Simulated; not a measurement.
Consider the following.

```
CELL_PARAMETERS angstrom
      3.85733     0.00000     0.00000
      0.00000     3.85733     0.00000
      0.00000     0.00000     3.85733
ATOMIC_POSITIONS crystal
  Ba 0.00000 0.00000 0.00000
  Zr 0.50000 0.50000 0.50000
  O  0.00000 0.50000 0.50000
  O  0.50000 0.50000 0.00000
  O  0.50000 0.00000 0.50000
```

No spin polarisation.

Level of theory: PBE (PAW; 420 eV plane waves; no SOC). Settings: 8×8×8 k-points, 0.05 eV Fermi–Dirac smearing.

**Question.** Estimate the gap character.

**Answer.** Direct at Γ.

**Question.** Estimate the electron mass (degenerate bands, along [100]).

**Answer.** 0.29, 0.29, 2.3 mₑ (at Γ).

Load acts through the strain it causes; cell and atoms are relaxed under it. Masses are band curvatures over ±0.01 Å⁻¹ around the edge. No phonon test of stability was made. Competing high-pressure phases were not computed. The cell was made from BaZrO3 in the cubic perovskite structure (space group Pm-3m, No. 221) by this change: pressure 75 GPa.
